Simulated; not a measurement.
A working input for LuScO₃ (Pm-3m, 5 atoms in the cell) (DFT, r2SCAN, plane waves, default PAW files made with PBE):

Input:
```yaml
crystal:
  lattice:
    - [3.855803, 0.000000, 0.000000]
    - [0.000000, 3.855803, 0.000000]
    - [0.000000, 0.000000, 3.855803]
  atoms:
    - { symbol: Lu, position_ang: [0.000000, 0.000000, 0.000000] }
    - { symbol: Sc, position_ang: [1.927901, 1.927901, 1.927901] }
    - { symbol: O, position_ang: [0.000000, 1.927901, 1.927901] }
    - { symbol: O, position_ang: [1.927901, 1.927901, 0.000000] }
    - { symbol: O, position_ang: [1.927901, 0.000000, 1.927901] }
basis:
  ecutwfc: 36.7 Ry
kpoints:
  mp_grid: { grid: [6, 6, 6] }
hamiltonian:
  xc: r2scan
  pseudopotentials: { kind: paw }
scf:
  occupations: { method: methfessel_paxton, width: 0.02 Ry }
output:
  forces: true
  eigenvalues: true
  stress: true
```

The run converged in 8 iterations: free energy E − TS (on the zero of these files) -18597.9342 eV; top of the valence band (on the code's own zero) 12.66 eV; gap on the k-point mesh 3.18 eV; pressure 17.80 GPa. Each of these slips is then made, one at a time:

(1) The atoms keep their fractional positions, so their `position_ang` values are scaled up with the cell.
```diff
-    - [3.855803, 0.000000, 0.000000]
-    - [0.000000, 3.855803, 0.000000]
-    - [0.000000, 0.000000, 3.855803]
+    - [7.286412, 0.000000, 0.000000]
+    - [0.000000, 7.286412, 0.000000]
+    - [0.000000, 0.000000, 7.286412]
```

(2)
```diff
-  occupations: { method: methfessel_paxton, width: 0.02 Ry }
+  occupations: { method: gaussian, width: 0.05 Ry }
```

### Question
How does each altered input end?

### Answer

(1) Cell lengths in the wrong unit (bohr against Å). The run converged in 28 iterations without an error; against the sound input the free energy goes up by 6.01 eV/atom, the pressure goes from 17.80 to -4.36 GPa and no clean gap remains on the mesh (levels overlap or are partly filled), against 3.18 eV before.

(2) A wider smearing of another kind, harmless here because the gap is much wider than the smearing. The run converged in 9 iterations, and against the sound input the free energy stays essentially unchanged (within 1 meV/atom), the pressure stays at 17.80 GPa and the gap on the mesh stays at 3.183 eV.

The starting cell was generated: these elements placed on a structure prototype, without a prior relaxation; it need not be a known phase or ordering of this composition. Spin-orbit coupling is off. All runs are without spin polarization; in the stretched cell of (1), where the atoms stand far apart, a magnetic state may lie lower and change the energy and the gap. In the base run, with a pressure of about 18 GPa the cell is away from its equilibrium volume at this level. The program's pressure includes its estimate of the finite-basis (Pulay) stress. The cutoff lies below the one recommended for these files.

Left out of this page: 3 runs of the series outside the window shown, repeating another row's setting, or not comparable; 1 run of the series stopped by limits of time or memory.
